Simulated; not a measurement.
**Ru: response to strain**

Start from Ru in the hcp (Mg type) structure (space group P6_3/mmc, No. 194; a = 2.704 Å, c = 4.263 Å; relaxed with 0.1 eV smearing). Axes: x lies along a and z along c of the hexagonal cell.

Strains are applied to the cell, with the other cell strains held at zero, and any free atomic positions relax.

Computed with r2SCAN, no SOC.

Candidates:
(a) uniaxial strain ε_zz = −2.00 %
(b) uniaxial strain ε_zz = −0.50 %
(c) uniaxial strain ε_zz = −1.50 %
(d) uniaxial strain ε_zz = −2.50 %
(e) uniaxial strain ε_zz = −1.00 %

Notes on the quantities. energy relative to the base: free energy F.

**Question.** Order them by energy relative to the base, highest first, and estimate each energy in meV/atom.

**Answer.** (d) uniaxial strain ε_zz = −2.50 % (+19 meV/atom), (a) uniaxial strain ε_zz = −2.00 % (+12 meV/atom), (c) uniaxial strain ε_zz = −1.50 % (+6.7 meV/atom), (e) uniaxial strain ε_zz = −1.00 % (+3.0 meV/atom), (b) uniaxial strain ε_zz = −0.50 % (+0.7 meV/atom)

No phonon test of stability was made. The final runs are not spin-polarised.
